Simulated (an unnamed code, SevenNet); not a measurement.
How the bulk modulus B0 of zinc-blende InN (metastable phase) moves with the method

No measured value is used here.

```csv
level (code),value (GPa),cell (Å³/atom)
SevenNet-l3i5,126,16.18
LDA (unnamed code),146,15.07
PBE (unnamed code),122,16.09
PBE+SOC (unnamed code),122,16.07
PBEsol+SOC (unnamed code),136,15.49
r²SCAN (unnamed code),140,15.62
B3LYP (VWN-RPA form) (unnamed code),130,16.01
HSE06 (unnamed code),144,15.47
Hartree–Fock (unnamed code),163,15.53
```

Each level is taken at its own relaxed cell. Cutoffs and k meshes differ between the levels. The unnamed code's density-functional and Hartree–Fock values are scalar-relativistic unless marked +SOC, with PAW data made under PBE.

Machine-learned potentials (SevenNet-l3i5) are trained on DFT data: a solid inside that data is no test of them.

The unnamed code is a first-principles code.
